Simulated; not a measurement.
System: TaS2 (P6₃/mmc, No. 194; undistorted form, which takes a superstructure on cooling). Method: PBE-D3(BJ) (PAW).

Run with plane-wave cutoff 520 eV, scalar-relativistic PAW data made under PBE.

Computed at the level's own relaxed cell.

Q: Estimate the lattice parameter a and c axis length that the calculation returns.

A: 
lattice parameter a: 3.300 Å
c axis length: 11.744 Å

Spin–orbit coupling is not included.

The computed numbers hold no vibrational or temperature effects.

Cost on a shared machine: very roughly 2.3 core-minutes.
